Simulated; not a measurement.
Arrangements of Bi2(Te,Se)3 (tetradymite start, 45 atoms, Te 0.111, Se 0.889; the first shell joins outer anion layers across the van der Waals gap, so its order also reflects how Te splits between outer and middle layers; enthalpies per anion site, against end members of that type):

A. Cm cell, all Te in outer anion layers, first-shell order -0.69
B. P1 cell, all Te in middle anion layers, first-shell order +1.00 (no Te in this shell, not clustering)
C. P1 cell, Te in both outer and middle anion layers, first-shell order -0.12

Level of theory: PBE+D3(BJ) (plane waves to 420 eV, PAW). No spin–orbit coupling; with elements this heavy it can move edges by tenths of an eV.

Order them by mixing enthalpy, lowest first.

A (-1 meV/site), C (8 meV/site), B (27 meV/site)
